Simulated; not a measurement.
The parent structure is AlP in the zinc blende structure (space group F-43m, No. 216; a = 5.479 Å). Axes: x, y, z lie along the cube axes.

Method: r2SCAN, PAW, cutoff 500 eV, scalar-relativistic without spin-orbit coupling.

For the base:

Band gap: 1.93 eV
Shortest interatomic distance: 4.483 bohr

The change: a free-standing slab of 2 layers (4 atoms, 2 a layer) is cut normal to [110], with 15 Å of vacuum and the in-plane cell held at bulk.

Task: Estimate the effect on the excess energy per area of both faces.

Result: The excess energy per area of both faces (slab less bulk energy over the cell's area: twice a surface energy) amounts to 1.64 J/m².

Task: Estimate the effect on the band gap.

Result: The band gap grows by 0.73 eV (1.93 eV → 2.66 eV).

Task: Predict the new shortest interatomic distance.

Result: The shortest interatomic distance shrinks by 0.171 bohr, from 4.483 bohr to 4.312 bohr.

The excess energy carries the mismatch between the slab's and the bulk's meshes. Stability against distortions was not tested.
